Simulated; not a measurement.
Consider Ge in the diamond structure (space group Fd-3m, No. 227; a = 5.7622 Å). Axes: x, y, z lie along the cube axes.

Computed with PBE (plane waves to 420 eV, PAW, no spin-orbit coupling), earlier PAW set.

Base values:

The volume per atom comes out as 23.92 Å³ and the pressure is 0.0 GPa.

It is then changed as follows: biaxial strain +1.70 %, plane normal [001], relaxed out of plane (Cartesian); in-plane vectors clamped, the third vector and the atoms free.

Problem. What does the calculation give for the volume per atom after the change?

Solution. The volume per atom rises by 0.519 Å³ to 24.43 Å³.

Problem. Predict the new pressure.

Solution. The pressure (mean of the normal stresses, compression positive) goes from zero to -1.2 GPa.

Problem. What happens to the energy relative to the base?

Solution. The energy goes up by 4.7 meV/atom.

Whether these cells are dynamically stable was not tested.

The program is an electronic-structure code.
